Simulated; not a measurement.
A structure of SiC 3C slid on a shuffle plane off equilibrium:

```yaml
crystal:
  lattice:
    - [3.09704, 0.00000, 0.00000]
    - [-1.54852, 2.68211, 0.00000]
    - [0.00000, 2.68211, 15.17233]
  atoms:
    - { symbol: Si, position: [0.00000, 0.00000, 0.00000] }
    - { symbol: C, position: [0.93750, 0.87500, 0.12500] }
    - { symbol: Si, position: [0.25000, 0.50000, 0.16667] }
    - { symbol: C, position: [0.18750, 0.37500, 0.29167] }
    - { symbol: Si, position: [0.50000, 0.00000, 0.33333] }
    - { symbol: C, position: [0.43750, 0.87500, 0.45833] }
    - { symbol: Si, position: [0.75000, 0.50000, 0.50000] }
    - { symbol: C, position: [0.68750, 0.37500, 0.62500] }
    - { symbol: Si, position: [0.00000, 0.00000, 0.66667] }
    - { symbol: C, position: [0.93750, 0.87500, 0.79167] }
    - { symbol: Si, position: [0.25000, 0.50000, 0.83333] }
    - { symbol: C, position: [0.68750, 0.37500, 0.95833] }
```

Method: PBE (plane waves to 420 eV, PAW). Scalar-relativistic, without spin–orbit coupling. Its k-point mesh 9×9×2, Fermi–Dirac width 0.01 eV.

Task: What forces act on the atoms (eV/Å, in the order given)?

Result: 
```
atom     Fx      Fy      Fz
----  -----  ------  ------
Si1   0.000  -0.414   0.117
C2    0.000  -0.021   0.177
Si3   0.000   0.001  -0.086
C4    0.000  -0.005   0.086
Si5   0.000   0.004  -0.080
C6    0.000   0.004   0.082
Si7   0.000   0.009  -0.087
C8    0.000  -0.016   0.062
Si9   0.000   0.270  -0.311
C10   0.000   0.750  -0.546
Si11  0.000  -0.101   0.432
C12   0.000  -0.482   0.154
```
